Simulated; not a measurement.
# Cost against accuracy: kpoints.mp_grid.grid for a (111) slab of Tc (hypothetical simple cubic parent; 7 atoms in the cell)

Cell: a = 3.5637 Å, b = 3.5637 Å, c = 24.7293 Å, α = 90.00°, β = 90.00°, γ = 60.00°.

Computed with PBE (plane waves, PAW).

Base settings: basis.ecutwfc = 36.7 Ry; kpoints.mp_grid.grid = 9 9 1; hamiltonian.xc = pbe; hamiltonian.pseudopotentials = {kind: paw} (the program's default PAW files); scf.occupations.method = methfessel_paxton; scf.occupations.width = 0.0073 Ry.

Misses are taken against the tightest run, 26 26 1, which need not be fully converged itself. The energy is the free energy per atom.

The count of work is k-points × plane waves × bands × iterations; it is no time, and leaves out set-up, grids and terms that scale otherwise. Core times come from one kind of shared machine and are given to one figure; runs under 30 s give none.

The starting cell was generated: these elements placed on a structure prototype, without a prior relaxation; it is simple cubic, a hypothetical phase of Tc, which is hexagonal close-packed in nature. The slab is cut from that crystal, and its faces are unrelaxed. Spin polarisation is off. In the base run, forces exceed 1 eV/Å. The cutoff lies below the one recommended for these files.

The runs (kpoints.mp_grid.grid): 1 1 1 | 2 2 1 | 3 3 1 | 4 4 1 | 5 5 1 | 6 6 1 | 7 7 1 | 9 9 1 | 10 10 1 | 12 12 1 | 14 14 1 | 17 17 1 | 21 21 1 | 26 26 1.

Question: Which is the coarsest setting among those run that, with all tighter ones, holds the energy within 10 meV/atom of the reference, and what does it save?

Answer: 9 9 1, off by 2.6 meV/atom; it needs 0.14 of the reference's count of work.

Question: What does the step from 3 3 1 to 12 12 1 buy?

Answer: It takes the miss in the energy from 29 to 2.4 meV/atom, for 5.8 times the count of work.

| kpoints.mp_grid.grid | energy less reference (meV/atom) | largest difference in the force on any atom (eV/Å) | count of work / reference | core time / reference (rough) |
|---|---|---|---|---|
| 1 1 1 | -3854.84 | 3.118 | 0.020 | – |
| 2 2 1 | 423.28 | 0.651 | 0.050 | – |
| 3 3 1 | 29.31 | 0.560 | 0.043 | – |
| 4 4 1 | -28.24 | 0.189 | 0.057 | – |
| 5 5 1 | 21.17 | 0.335 | 0.065 | – |
| 6 6 1 | -15.76 | 0.194 | 0.11 | – |
| 7 7 1 | 13.57 | 0.066 | 0.11 | – |
| 9 9 1 | 2.60 | 0.038 | 0.14 | – |
| 10 10 1 | 2.39 | 0.075 | 0.18 | – |
| 12 12 1 | 2.40 | 0.034 | 0.25 | – |
| 14 14 1 | 0.37 | 0.035 | 0.31 | 0.3 |
| 17 17 1 | 0.40 | 0.008 | 0.43 | 0.5 |
| 21 21 1 | 0.21 | 0.004 | 0.63 | 0.7 |
| 26 26 1 | 0.00 | 0.000 | 1.0 | 1 |

Keys are those of the program.
